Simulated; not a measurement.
Data:

```
Ag2S
1.0
    0.00000     3.09565     3.09565
    3.12815     0.00000     3.09565
    3.12815     3.09565     0.00000
S Ag
1 2
Direct
  0.00000   0.00000   0.00000
  0.25000   0.25000   0.25000
  0.75000   0.75000   0.75000
```

No spin polarisation.

Level of theory: plane-wave PAW DFT at the r2SCAN level (unnamed code 500 eV), without spin-orbit coupling. Γ-centred 9×9×9 mesh, Fermi–Dirac width 0.05 eV.

Problem. What is the computed band gap?

Solution. Zero.

Problem. What pressure (mean of the normal stresses, compression positive) does the calculation give?

Solution. -0.7 GPa.

The mesh was chosen for an insulator and is coarse for the gapless case. The cells carry an imposed strain or load. Stability against distortions was not tested. All final runs are without spin polarisation. The cell was made from Ag2S in the anti-fluorite structure (space group Fm-3m, No. 225; a model cell, its experimental status unchecked) by this change: uniaxial strain ε_xx = +1.05 %. This is not the structure that Ag2S has at room temperature and ambient pressure. The zero or small gap of Ag2S can change with the level of theory.
